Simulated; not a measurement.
We consider WO3 (P2₁/c, No. 14, 32 atoms in the cell; start mp-619461), described by r²SCAN (PAW).

Run with plane-wave cutoff 560 eV, 6×6×6 k mesh, Fermi–Dirac smearing 0.01 eV, no spin polarisation, scalar-relativistic PAW data made under PBE.

Cell (relaxed at this level):

```cif
data_O24W8
_chemical_formula_sum 'W8 O24'
_space_group_name_H-M_alt 'P 1'
_space_group_IT_number 1
_cell_length_a 7.56452
_cell_length_b 7.35139
_cell_length_c 7.76480
_cell_angle_alpha 90.000
_cell_angle_beta 90.988
_cell_angle_gamma 90.000
loop_
_space_group_symop_operation_xyz
  'x, y, z'
loop_
_atom_site_label
_atom_site_type_symbol
_atom_site_fract_x
_atom_site_fract_y
_atom_site_fract_z
_atom_site_occupancy
W1 W 0.47230 0.25019 0.21809 1
W2 W 0.52770 0.74981 0.78191 1
W3 W 0.52770 0.75019 0.28191 1
W4 W 0.47230 0.24981 0.71809 1
W5 W 0.97442 0.24405 0.28254 1
W6 W 0.02558 0.75595 0.71746 1
W7 W 0.02558 0.74405 0.21746 1
W8 W 0.97442 0.25595 0.78254 1
O1 O 0.98896 0.21563 0.00507 1
O2 O 0.01104 0.78437 0.99493 1
O3 O 0.01104 0.71563 0.49493 1
O4 O 0.98896 0.28437 0.50507 1
O5 O 0.48803 0.21788 0.49486 1
O6 O 0.51197 0.78212 0.50514 1
O7 O 0.51197 0.71788 0.00514 1
O8 O 0.48803 0.28212 0.99486 1
O9 O 0.03341 0.99992 0.28335 1
O10 O 0.96659 0.00008 0.71665 1
O11 O 0.96659 0.49992 0.21665 1
O12 O 0.03341 0.50008 0.78335 1
O13 O 0.53412 0.49810 0.28084 1
O14 O 0.46588 0.50190 0.71916 1
O15 O 0.46588 0.99810 0.21916 1
O16 O 0.53412 0.00190 0.78084 1
O17 O 0.25881 0.71622 0.24628 1
O18 O 0.74119 0.28378 0.75372 1
O19 O 0.74119 0.21622 0.25372 1
O20 O 0.25881 0.78378 0.74628 1
O21 O 0.75913 0.78585 0.25341 1
O22 O 0.24087 0.21415 0.74659 1
O23 O 0.24087 0.28585 0.24659 1
O24 O 0.75913 0.71415 0.75341 1
```

Problem. What does this level give for the band gap?

Solution. 
- band gap: 2.10 eV (on the SCF k mesh)

Note: the relaxation could not lower the start's symmetry, so the cell can be a saddle point above a distorted one.

Spin–orbit coupling is not included.

Static lattice: no zero-point or thermal effects.

A start named mp-… is a Materials Project structure, which need not be a measured phase.

The program is a first-principles code.
